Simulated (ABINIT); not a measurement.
# Several settings converged on KF (I4mm, 2 atoms in the cell)

```yaml
crystal:
  lattice:
    - [0.00000, 2.68838, 2.68838]
    - [2.68838, 0.00000, 2.68838]
    - [2.68838, 2.68838, 0.00000]
  atoms:
    - { symbol: K, position: [0.00930, 0.00930, 0.99070] }
    - { symbol: F, position: [0.50000, 0.50000, 0.50000] }
```

Base method: PBE, norm-conserving pseudopotentials (PseudoDojo nc-sr-05 PBE standard) (plane waves; ABINIT).

Base settings: pseudos = [K.upf, F.upf]; ecut = 1143 eV; ixc = 11; occopt = 3; tsmear = 0.00183747 Ha; ngkpt = 4 4 4; nshiftk = 1; shiftk = 0 0 0; potentials = PseudoDojo nc-sr-05 PBE standard; nband = 13.

The count of work is k-points × plane waves × bands × iterations; it is no time. 

**The k-point mesh**

Only quantities that move along the ladder and can be compared are tabulated.

```csv
ngkpt,free energy less the last step's (meV/atom),pressure (GPa),gap on the mesh (eV),count of work / last
2 2 2,10.28,0.79,6.079,0.0037
4 4 4,0.03,0.70,6.102,0.023
5 5 5,0.00,0.70,6.102,0.033
7 7 7,0.00,0.70,6.102,0.073
9 9 9,0.00,0.70,6.102,0.14
11 11 11,0.00,0.70,6.102,0.23
14 14 14,0.00,0.70,6.102,0.44
15 15 15,0.00,0.70,6.102,0.52
19 19 19,0.00,0.70,6.102,1.0
```

Coarsest ngkpt that holds the free energy within 1 meV/atom of the last step, with all finer ones: 4 4 4, at 0.023 of the last step's count of work; the step before is off by 10 meV/atom.

Coarsest ngkpt that holds the pressure within 0.05 GPa of the last step, with all finer ones: 4 4 4, at 0.023 of the last step's count of work; the step before is off by 0.09 GPa.

**The width of Fermi-Dirac smearing**

The mesh stays at the base's, so the ladder's end is converged at best in this setting alone.

Only quantities that move along the ladder and can be compared are tabulated.

```csv
tsmear,free energy less the last step's (meV/atom),pressure (GPa)
0.0367493 Ha,-50.41,1.72
0.0183747 Ha,-0.50,0.72
0.00734986 Ha,0.00,0.70
0.00367493 Ha,0.00,0.70
0.00073499 Ha,0.00,0.70
```

Widest tsmear that holds the free energy within 5 meV/atom of the last step, with all finer ones: 0.0183747 Ha; the step before is off by 50 meV/atom.

Widest tsmear that holds the pressure within 0.1 GPa of the last step, with all finer ones: 0.0183747 Ha; the step before is off by 1.0 GPa.

On the base run: the starting cell has typed, rounded lattice constants, without a prior relaxation at this level. Its lattice was rescaled by up to half a per cent. One atom was moved a little off its site on purpose.
